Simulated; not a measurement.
**A computed series for LiF: response to strain**

Start from LiF in the rock salt structure (space group Fm-3m, No. 225).

```yaml
crystal:
  lattice:
    - [0.00000, 2.03393, 2.03393]
    - [2.03393, 0.00000, 2.03393]
    - [2.03393, 2.03393, 0.00000]
  atoms:
    - { symbol: F, position: [0.00000, 0.00000, 0.00000] }
    - { symbol: Li, position: [0.50000, 0.50000, 0.50000] }
```

Cartesian axes are those of the cell as printed.

Strains are applied to the cell and any free atomic positions relax; under biaxial strain the out-of-plane vector relaxes too; under stress the whole cell relaxes.

All numbers come from an electronic-structure code, PBE, PAW, cutoff 420 eV, no spin-orbit coupling.

Candidates:
(a) tensor shear ε_yz = −0.95 %
(b) biaxial strain +0.58 %, plane normal [110], relaxed out of plane
(c) biaxial strain −2.81 %, plane normal [110], relaxed out of plane
(d) uniaxial stress, 2 GPa compression along x
(e) uniaxial strain ε_xx = +2.14 %

Before the change:

| Property | Result |
|---|---|
| Band gap | 8.83 eV |

Q: Order them by band gap, highest first.

A: (c) biaxial strain −2.81 %, plane normal [110], relaxed out of plane (9.06 eV), (d) uniaxial stress, 2 GPa compression along x (8.87 eV), (a) tensor shear ε_yz = −0.95 % (8.78 eV), (b) biaxial strain +0.58 %, plane normal [110], relaxed out of plane (8.73 eV), (e) uniaxial strain ε_xx = +2.14 % (8.62 eV)

A biaxial case was relaxed in a doubled cell and then solved in the primitive one. Semilocal Kohn–Sham gaps tend to fall short of experiment. Stability under load was not tested beyond the relaxation.
